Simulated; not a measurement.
Starting geometry of a relaxation of a model of amorphous Si$_{36}$Ge$_{36}$, as a machine-learned potential (CHGNet) left it. It is a model cell: composition and starting density were chosen by hand, and all elements were melted together.

```
GeSi
1.0
   11.82087     0.00000     0.00000
    0.00000    11.82087     0.00000
    0.00000     0.00000    11.82087
Si Ge
36 36
Cartesian
  4.77104   9.80112  10.86490
 11.27748  10.99980   3.52641
  5.06405   1.41727   1.27104
  9.48964   6.42929   8.53202
  3.42958  10.58578   6.69850
  7.71218   7.07786   7.10052
  3.61222   2.19486   5.19074
  8.45326   6.41493  10.61049
  2.69544   2.66587   7.51821
  7.54220   1.86421   4.42231
  8.41113   8.69776  11.25139
  9.04923  10.61750   2.83021
  5.16405   0.09625   7.57038
  2.66948   0.05391   4.88138
 11.64857   5.86472   1.70173
  9.50385   8.73492   1.45713
  6.17067  10.42766   9.00742
  5.57882   4.70616   3.37323
  4.49039   8.57632   6.04441
  7.42554  10.01121   4.44577
 11.31814   1.51445   9.55911
  9.75271  10.03241   9.86449
  8.92203   6.44970   4.18428
  5.89105   8.32916   7.93465
  3.81322  11.27212   0.71699
  2.54935   6.71872   8.30239
 11.79469   8.17980   1.26085
  9.67396   5.26077   0.52904
 11.17349   5.80766   4.06015
  5.38151   2.34747   3.51679
  8.41860   3.27906   0.75421
 10.97789   8.22462   9.02669
  9.16187   1.74061   8.54338
  8.33272   6.68883   1.95757
  5.25415   9.19106   3.91040
  6.14717   5.79228  10.66949
  3.30303  10.49026   2.97989
  0.95476   0.87065   7.75366
  7.13815   5.27959   5.34892
  1.49906   2.33956   1.86832
  8.92855   8.47093   5.53764
  8.78116   2.93440   6.32243
  5.99212   3.82306   9.26418
  0.82777   7.51795   5.02609
  7.21491   0.65606   0.35781
  4.35241   1.86887   9.09884
  4.84506   4.15926   6.89001
  6.54761   4.94184   1.15173
  3.30009   5.66077   3.49666
  3.04592   1.53289  11.42878
  7.02791   0.04543   5.91451
  8.44538  11.24731   8.23762
  6.43047   9.27314   0.63032
  1.88940  10.47308   8.55888
 10.85353   4.62411   7.59297
  0.92023   8.36349   7.42751
  8.87175   1.36965   2.35343
  3.05865   4.13316  10.99368
  7.78038   2.44365  10.37506
  2.00456   4.83990   1.33841
  3.50589   6.35759   6.10345
  0.72718   9.04588  10.91330
  1.89453   3.54033   4.15028
  4.47070   7.39005   9.75978
 11.32086   3.62261   5.15759
  0.25699   0.63619   5.28755
 11.41126   0.67089   1.59305
  5.41597   7.45976   2.22332
  0.49871   3.51090  10.58919
  1.07789   9.21545   3.13137
 11.38138  11.44067  11.10073
  1.43924   4.58283   8.50120
```

Computed with PBE, scalar-relativistic without spin-orbit coupling (plane waves to 420 eV, PAW). Sampling: one k-point at (1/4, 1/4, 1/4); Fermi-Dirac width 0.05 eV; no spin polarisation. The cell may change its volume, not its shape.

Bonds are counted up to Si-Si 2.72 Å, Si-Ge 2.78 Å, Ge-Ge 2.85 Å.

Task: What does the relaxation do?

Result: The energy falls by 51 meV/atom in 14 steps, and the largest force component goes from 0.98 to 0.027 eV/Å. The run converged. The volume changes by -4.4 %, to 1579.8 Å³ (the energy change holds a step of up to some meV/atom where a fresh plane-wave basis is taken at the new cell). Stress components of up to 1.5 GPa stay. Mean coordination at one set of cut-offs (metal atoms count anions alone where O, N, F or Cl are present): Si 4.03 to 4.14, Ge 3.53 to 4.03. A later run seeded with moments lost them.

Task: Which 6 atoms move most, and how (Å, apart from the cell's own change and a common shift)?

Result: 
| atom | dx | dy | dz |
|---|---|---|---|
| Ge53 | 0.03 | 0.57 | -0.76 |
| Ge68 | 0.32 | 0.32 | -0.64 |
| Ge69 | -0.62 | 0.42 | 0.10 |
| Si1 | -0.58 | 0.10 | -0.45 |
| Si7 | 0.41 | -0.20 | 0.39 |
| Ge55 | 0.14 | -0.26 | 0.43 |
